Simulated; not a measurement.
The parent structure is NaCl in the rock salt structure (space group Fm-3m, No. 225; a = 5.696 Å). Axes: x, y, z lie along the cube axes.

Calculations: PBE, no SOC.

Modification: tensile biaxial strain of 0.83 % in the plane normal to [111], as in epitaxy on a mismatched substrate; the out-of-plane cell vector and the atoms relax.

Q: Predict the new in-plane stress and energy relative to the base.

A: The mean in-plane stress (compression positive) is -0.3 GPa; the energy rises by 0.4 meV/atom.

No phonon test of stability was made.
